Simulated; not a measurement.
Fluorite CoSi2, treated with LDA (PAW).

Settings: plane-wave cutoff 520 eV, 22×22×22 k mesh, Fermi–Dirac smearing of 0.07 eV width, no spin polarisation, scalar-relativistic PAW data made under PBE.

Computed at the level's own relaxed cell.

```yaml
crystal:
  lattice:
    - [0.00000, 2.63689, 2.63689]
    - [2.63689, 0.00000, 2.63689]
    - [2.63689, 2.63689, 0.00000]
  atoms:
    - { symbol: Co, position: [0.00000, 0.00000, 0.00000] }
    - { symbol: Si, position: [0.25000, 0.25000, 0.25000] }
    - { symbol: Si, position: [0.75000, 0.75000, 0.75000] }
```

Task: Give the elastic tensor (Voigt notation, GPa, ions relaxed, in the Cartesian axes of the cell as printed).

Result: 
```
  276.5   167.0   167.0     0.0     0.0     0.0
  167.0   276.5   167.0     0.0     0.0     0.0
  167.0   167.0   276.5     0.0     0.0     0.0
    0.0     0.0     0.0   100.7     0.0     0.0
    0.0     0.0     0.0     0.0   100.7     0.0
    0.0     0.0     0.0     0.0     0.0   100.7
```

The computed numbers hold no vibrational or temperature effects.
